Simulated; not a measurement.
## CdSe, response to strain

Base system: CdSe in the zinc blende structure (space group F-43m, No. 216; a = 6.196 Å). Axes: x, y, z lie along the cube axes.

Strains are applied to the cell and any free atomic positions relax.

Level of theory: PBE, PAW, 420 eV (without spin-orbit coupling).

Notes on the quantities. energy relative to the base: free energy F.

```tsv
case	energy relative to the base	shortest interatomic distance	band gap
base	0 meV/atom	2.683 Å	0.49 eV
tensor shear ε_xy = +0.86 %	+0.6 meV/atom	2.681 Å	0.46 eV
tensor shear ε_xy = +1.43 %	+1.7 meV/atom	2.678 Å	0.43 eV
tensor shear ε_xy = +1.14 %	+1.0 meV/atom	…	0.45 eV
tensor shear ε_xy = +2.00 %	+3.2 meV/atom	2.676 Å	0.41 eV
tensor shear ε_xy = +0.57 %	+0.3 meV/atom	2.681 Å	…
tensor shear ε_xy = +1.71 %	+2.4 meV/atom	2.677 Å	0.42 eV
```

Q: Complete the table.

A: 
- tensor shear ε_xy = +1.14 %, shortest interatomic distance: 2.679 Å
- tensor shear ε_xy = +0.57 %, band gap: 0.47 eV

No phonon test of stability was made.
